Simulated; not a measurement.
Structures of equal composition on the (100) surface of rock-salt TiC: S on all C sites of the second plane; S on all C sites of the top plane. The slabs share one bottom face, and each structure is named by its start. These are constructed structures in small cells; real faces may alloy, dewet or reconstruct in larger ones, and not all known structures of the face are among them. Slabs of about 13 Å with all that they carry, Fermi-Dirac smearing of 0.1 eV. Bottom of the slabs: a bare face, its two planes held. Relaxed from the named starts with such symmetry as they have, on meshes of like density; energies extrapolated to zero smearing; no spin-orbit coupling, no U. Spin-polarised runs, if any, are marked in brackets, and their order is one that fits the cell; the others ran without spin.

Host crystal: rock-salt TiC, a metal or without a clear band gap (PBE).

Calculation: PBE (plane waves to 420 eV, PAW).

**Question.** Order them by energy per 1x1 cell (lowest first) at the level PBE.

**Answer.** S on all C sites of the top plane (0.000 eV), S on all C sites of the second plane (2.054 eV (1 C–Ti, 1 S–Ti, 4 Ti–Ti bonds broke))
